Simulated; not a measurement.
A structure of SrSnO3/KTaO3 cubic perovskite (001) superlattice K4Sn5Sr4Ta3O24 on SrSnO3, with like interfaces (SrSnO3 held in this type, which need not be the stable form; untilted and non-polar, as the cell's symmetry holds it, where a distortion can lie lower) off equilibrium:

```xyz
40
Lattice="4.1070 0.0000 0.0000 0.0000 4.1070 0.0000 0.0000 0.0000 32.3800" Properties=species:S:1:pos:R:3 pbc="T T T"
Sr     0.0000     0.0000     2.0535
O      2.0535     2.0535     2.0535
Sn     2.0535     2.0535     4.1070
O      2.0535     0.0000     4.1070
O      0.0000     2.0535     4.1070
Sr     0.0000     0.0000     6.1604
O      2.0535     2.0535     6.1604
Sn     2.0535     2.0535     8.2139
O      2.0535     0.0000     8.2139
O      0.0000     2.0535     8.2139
Sr     0.0000     0.0000    10.2674
O      2.0535     2.0535    10.2674
Sn     2.0535     2.0535    12.3209
O      2.0535     0.0000    12.3209
O      0.0000     2.0535    12.3209
Sr     0.0000     0.0000    14.3743
O      2.0535     2.0535    14.3743
Sn     2.0535     2.0535    16.4278
O      2.0535     0.0000    16.4278
O      0.0000     2.0535    16.4278
K      0.0000     0.0000    18.4473
O      2.0535     2.0535    18.4473
Ta     2.0535     2.0535    20.4328
O      2.0535     0.0000    20.4328
O      0.0000     2.0535    20.4328
K      0.0000     0.0000    22.4184
O      2.0535     2.0535    22.4184
Ta     2.0535     2.0535    24.4039
O      2.0535     0.0000    24.4039
O      0.0000     2.0535    24.4039
K      0.0000     0.0000    26.3894
O      2.0535     2.0535    26.3894
Ta     2.0535     2.0535    28.3749
O      2.0535     0.0000    28.3749
O      0.0000     2.0535    28.3749
K      0.0000     0.0000    30.3605
O      2.0535     2.0535    30.3605
Sn     2.0535     2.0535     0.0000
O      2.0535     0.0000     0.0000
O      0.0000     2.0535     0.0000
```

Method: PBE (plane waves to 420 eV, PAW). Spin–orbit coupling is left out; the runs are not spin-polarised. Its k-point mesh 9×9×1, Fermi–Dirac width 0.05 eV.

What forces act on the atoms (eV/Å, in the order given), and what is the pressure?


| atom | Fx | Fy | Fz |
|---|---|---|---|
| Sr1 | 0.000 | 0.000 | -0.257 |
| O2 | 0.000 | 0.000 | 0.245 |
| Sn3 | 0.000 | 0.000 | -0.108 |
| O4 | 0.000 | 0.000 | 0.056 |
| O5 | 0.000 | 0.000 | 0.056 |
| Sr6 | 0.000 | 0.000 | -0.029 |
| O7 | 0.000 | 0.000 | 0.033 |
| Sn8 | 0.000 | 0.000 | 0.000 |
| O9 | 0.000 | 0.000 | 0.000 |
| O10 | 0.000 | 0.000 | 0.000 |
| Sr11 | 0.000 | 0.000 | 0.029 |
| O12 | 0.000 | 0.000 | -0.033 |
| Sn13 | 0.000 | 0.000 | 0.108 |
| O14 | 0.000 | 0.000 | -0.056 |
| O15 | 0.000 | 0.000 | -0.056 |
| Sr16 | 0.000 | 0.000 | 0.257 |
| O17 | 0.000 | 0.000 | -0.245 |
| Sn18 | 0.000 | 0.000 | 0.417 |
| O19 | 0.000 | 0.000 | -0.767 |
| O20 | 0.000 | 0.000 | -0.767 |
| K21 | 0.000 | 0.000 | -0.143 |
| O22 | 0.000 | 0.000 | 1.713 |
| Ta23 | 0.000 | 0.000 | -1.373 |
| O24 | 0.000 | 0.000 | 0.225 |
| O25 | 0.000 | 0.000 | 0.225 |
| K26 | 0.000 | 0.000 | -0.027 |
| O27 | 0.000 | 0.000 | 0.243 |
| Ta28 | 0.000 | 0.000 | 0.000 |
| O29 | 0.000 | 0.000 | 0.000 |
| O30 | 0.000 | 0.000 | 0.000 |
| K31 | 0.000 | 0.000 | 0.027 |
| O32 | 0.000 | 0.000 | -0.243 |
| Ta33 | 0.000 | 0.000 | 1.373 |
| O34 | 0.000 | 0.000 | -0.225 |
| O35 | 0.000 | 0.000 | -0.225 |
| K36 | 0.000 | 0.000 | 0.143 |
| O37 | 0.000 | 0.000 | -1.713 |
| Sn38 | 0.000 | 0.000 | -0.417 |
| O39 | 0.000 | 0.000 | 0.767 |
| O40 | 0.000 | 0.000 | 0.767 |

Pressure: -0.95 GPa.
